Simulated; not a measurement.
System: antifluorite Li₂Te. Method: LC-ωPBE (PAW).

Run with plane-wave cutoff 460 eV, 8×8×8 k mesh, Fermi–Dirac smearing 0.01 eV, scalar-relativistic PAW data made under PBE.

The cell is scaled about its equilibrium volume:

| V (Å³/atom) | P (GPa) | direct gap at Γ (eV) | smallest gap on the k mesh (eV) |
|---|---|---|---|
| 21.092 | 1.71 | 8.803 | 7.233 |
| 21.647 | 0.82 | 8.674 | 7.270 |
| 22.414 | -0.25 | 8.506 | 7.315 |
| 22.757 | -0.68 | 8.433 | 7.333 |
| 23.312 | -1.30 | 8.320 | 7.360 |

The fundamental gap (7.30 eV at the equilibrium volume, on the SCF mesh) lies elsewhere than Γ–Γ.

Spin–orbit coupling is not included; with these elements it can move the gap by several tenths of an eV or more.
